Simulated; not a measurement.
# rock-salt MgO (0 0 1) on zinc-blende InP (0 0 1) (film strained to the substrate, faces as cut)

A periodic stack without vacuum, rock-salt MgO (0 0 1) on zinc-blende InP (0 0 1) (film strained to the substrate, faces as cut): substrate slab In6P5, film Mg12O12, surface cells [[1, 0], [1, 1]] and [[0, -1], [2, 1]], film strained by -0.9 and -0.9 %, faces In/In and MgO/MgO as cut (like faces can put a slab off its formula).

The start was prepared with a machine-learned potential, and the result is one local minimum, with the in-plane cell held and forces under 0.04 eV/Å; the film can end far from its bulk form.

Computed with PBE (plane waves to 420 eV, PAW). No spin–orbit coupling; PBE gaps are too small against experiment. Its k-point mesh 6×6×1, Fermi–Dirac width 0.05 eV.

```
Quantity                                                                                           Result
--------------------------------------------------------------------------------  -----------------------
interface area                                                                                    17.8 Å²
period                                                                                            31.13 Å
gaps between the outermost planes at the two interfaces                                   2.89 and 2.89 Å
In–Mg contacts across the interfaces within 1.22 times the sum of covalent radii           2, mean 3.18 Å
spin-polarised check at this geometry                                             falls back to no moment
```

```xyz
35
Lattice="4.2137 -0.0027 -0.0776 -0.0020 4.2067 -0.2534 -1.6737 -2.3815 31.3673" Properties=species:S:1:pos:R:3 pbc="T T T"
In    -0.0443    -1.1008     4.4358
In     2.0028     1.8971     1.4238
In     0.0655    -0.6964    10.4034
In     2.1196     1.2241     7.2573
In    -0.8800    -0.3233    16.1758
In     2.2659     1.5928    13.2289
P     -0.0803     0.9095     2.7485
P      0.0404     1.3161     8.7864
P      2.0907    -0.9688     5.8930
P      0.1866     1.7041    14.8283
P      2.1989    -0.6025    11.8565
Mg     0.0965     0.0189    21.2376
Mg     2.2032     2.1203    21.0608
Mg     2.1589    -0.1132    19.0506
Mg     0.0582     1.9922    18.9847
Mg     0.1776     0.2799    25.5112
Mg     2.2834     2.3815    25.3435
Mg     2.2439     0.1479    23.3337
Mg     0.1364     2.2527    23.2460
Mg     0.2583     0.5454    29.7919
Mg     2.3638     2.6386    29.6046
Mg     2.3249     0.4084    27.6169
Mg     0.2170     2.5137    27.5184
O      2.2036     0.0174    21.1951
O      0.0964     2.1220    21.1077
O      0.0603    -0.1150    19.0426
O      2.1643     1.9910    18.9446
O      2.2843     0.2781    25.4704
O      0.1766     2.3831    25.3836
O      0.1371     0.1491    23.3706
O      2.2432     2.2512    23.2063
O      2.3649     0.5363    29.7325
O      0.2580     2.6418    29.7103
O      0.2179     0.4101    27.6467
O      2.3238     2.5111    27.4809
```
